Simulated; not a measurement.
PbTe, response to strain

The parent structure is PbTe in the rock salt structure (space group Fm-3m, No. 225).

```
PbTe
1.0
    0.00000     3.28473     3.28473
    3.28473     0.00000     3.28473
    3.28473     3.28473     0.00000
Te Pb
1 1
Cartesian
  3.28473   3.28473   3.28473
  0.00000   0.00000   0.00000
```

Cartesian axes are those of the cell as printed.

Strains are applied to the cell and any free atomic positions relax; under biaxial strain the out-of-plane vector relaxes too.

Calculations: PBE/PAW, no spin-orbit coupling.

For the base:

The band gap comes out as 0.83 eV.

Problem. The aim is a band gap between 0.62 eV and 0.70 eV. Which of these changes reaches it?
(A) biaxial strain +0.42 %, plane normal [111], relaxed out of plane
(B) biaxial strain +1.67 %, plane normal [111], relaxed out of plane
(C) biaxial strain −2.08 %, plane normal [111], relaxed out of plane

Solution. B, biaxial strain +1.67 %, plane normal [111], relaxed out of plane. It gives 0.66 eV; biaxial strain −2.08 %, plane normal [111], relaxed out of plane gives 0.50 eV; biaxial strain +0.42 %, plane normal [111], relaxed out of plane gives 0.79 eV. Changes not listed may reach it too

Spin-orbit coupling, missing from the scalar runs, can matter with Pb and Te. Stability against distortions was not tested.
